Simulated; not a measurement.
Computed with PBE-D3(BJ) (plane waves to 420 eV, PAW). Electronic energies at 0 K: ends relaxed, saddle points by climbing-image NEB or a search from the band's top, no zero-point energy. Barriers and reaction energies count from the adsorbed reagent. Cells are small and meshes coarse, so shifts of a tenth of an eV or more with better settings are possible. Spin is allowed only where an open shell was expected (on metallic slabs mostly not); no spin-orbit coupling or Hubbard U; saddle order mostly unchecked; each end was relaxed from one prepared geometry.

Reference case. The slab is Si(111) 1x1 surface, 6 top atoms, 3 bilayers, bottom bilayer H-capped and fixed, every top atom capped by H; cell 11.5 x 6.6 Å; two neighbouring H replaced by OH. The reaction: SnCl4 exchanges a ligand with a surface O-H group and HCl forms. Result: barrier 0.96 eV, reaction energy +0.49 eV, adsorption energy -0.55 eV.

Question: Now the reagent changes on the same surface: SiH2Cl2 exchanges a ligand with a surface O-H group and HCl forms. How do the barrier and the reaction energy move against the reference?

Answer: The barrier drops by 0.52 eV and the reaction energy falls by 0.64 eV, from uphill to downhill: barrier 0.44 eV, reaction energy -0.15 eV, adsorption energy -0.37 eV.

Question: Now the reagent changes on the same surface: BCl3 exchanges a ligand with a surface O-H group and HCl forms. How do the barrier and the reaction energy move against the reference?

Answer: The barrier decreases by 0.56 eV and the reaction energy falls by 0.77 eV, from uphill to downhill: barrier 0.40 eV, reaction energy -0.28 eV, adsorption energy -0.66 eV.
